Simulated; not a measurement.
Base system: Rh in the fcc (Cu type) structure (space group Fm-3m, No. 225; a = 3.8320 Å; relaxed with 0.1 eV smearing). Axes: x, y, z lie along the cube axes.

Calculations: Kohn–Sham DFT with the PBE functional, run with PAW and 420 eV plane waves, no spin-orbit coupling.

Before the change:

| Item | Result |
|---|---|
| Shortest interatomic distance | 2.710 Å |

Modification: the cell is compressed by 2.50 % along z with no lateral relaxation, atoms relaxed at fixed cell.

Question: How does this affect the stress, energy relative to the base and shortest interatomic distance?

Answer: The stress (xx, yy, zz, yz, xz, xy; compression positive) amounts to (5.0, 5.0, 11.0, 0.0, 0.0, 0.0) GPa; the energy rises by 12 meV/atom; the shortest interatomic distance decreases by 0.034 Å (2.710 Å → 2.676 Å).

The cells carry an imposed strain or load. Stability against distortions was not tested. The final runs are not spin-polarised.
